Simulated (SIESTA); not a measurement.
## Short convergence ladders for Bi2Se3 (R3m, 5 atoms in the cell)

```
Bi2Se3
1.0
    9.66929    -2.08035     0.00000
    9.66929     2.08035     0.00000
    9.22170     0.00000     3.57537
Bi Se
2 3
Direct
  0.40274   0.40274   0.40274
  0.59900   0.59900   0.59900
  0.00000   0.00000   0.00000
  0.21200   0.21200   0.21200
  0.78800   0.78800   0.78800
```

Base method: GGA PBE, numerical atomic orbitals TZP, PseudoDojo PBE standard norm-conserving potentials (rewritten from UPF to PSML) (SIESTA 5.4.2).

Base settings: XC.functional = GGA; XC.authors = PBE; potentials = PseudoDojo PBE standard; PAO.BasisSize = TZP; PAO.EnergyShift = 0.01 Ry; MeshCutoff = 350 Ry; kgrid.MonkhorstPack = 3 3 3; OccupationFunction = FD; ElectronicTemperature = 0.02 eV; MaxSCFIterations = 150.

Core times come from one kind of shared machine, to one figure; runs under 30 s give none.

**Shifted k-point meshes**

Shifted meshes do not hold Γ, so a gap read on them misses any band edge there.

Only quantities that move along the ladder and can be compared are tabulated.

```csv
kgrid.MonkhorstPack,free energy less the last step's (meV/atom),pressure (GPa),largest difference of a force vector from the last step's (eV/Å),gap on the mesh (eV),core time / last (rough)
2 2 2 shifted by 0.5 0.5 0.5,163.65,4.26,0.319,0.709,0.7
4 4 4 shifted by 0.5 0.5 0.5,-1.32,2.70,0.061,0.453,0.9
6 6 6 shifted by 0.5 0.5 0.5,0.15,2.80,0.021,0.374,0.8
7 7 7 shifted by 0.5 0.5 0.5,0.00,2.81,0.000,0.353,1
```

Coarsest kgrid.MonkhorstPack that holds the free energy within 0.5 meV/atom of the last step, with all finer ones: 6 6 6 shifted by 0.5 0.5 0.5; the step before is off by 1.3 meV/atom.

Coarsest kgrid.MonkhorstPack that holds the pressure within 0.05 GPa of the last step, with all finer ones: 6 6 6 shifted by 0.5 0.5 0.5; the step before is off by 0.11 GPa.

**The k-point mesh**

The second cell is the first with its lattice scaled by 0.98.

Only quantities that move along the ladder and can be compared are tabulated.

```tsv
kgrid.MonkhorstPack	free energy less the last step's (meV/atom)	energy of the compressed cell less the first (meV/atom)	pressure (GPa)	largest difference of a force vector from the last step's (eV/Å)	gap on the mesh (eV)
2 2 2	192.13	75.82	4.67	0.722	0.246
3 3 3	6.31	53.33	2.76	0.135	0.321
5 5 5	-0.42	53.39	2.76	0.049	0.308
7 7 7	0.00	54.01	2.81	0.000	0.299
```

Coarsest kgrid.MonkhorstPack that holds the forces within 0.02 eV/Å: not settled: the last two steps still differ by 0.049 eV/Å, over half the tolerance, so the ladder does not show it.

Coarsest kgrid.MonkhorstPack that holds the energy of the compressed cell less the first within 2 meV/atom of the last step, with all finer ones: 3 3 3; the step before is off by 22 meV/atom.

Coarsest kgrid.MonkhorstPack that holds the free energy within 1 meV/atom of the last step, with all finer ones: 5 5 5; the step before is off by 6.3 meV/atom.

On the base run: the starting cell has typed, rounded lattice constants, without a prior relaxation at this level. Its lattice was rescaled by up to half a per cent. One atom was moved a little off its site on purpose. Spin-orbit coupling is off. Values carry the incompleteness of an atom-centred basis.
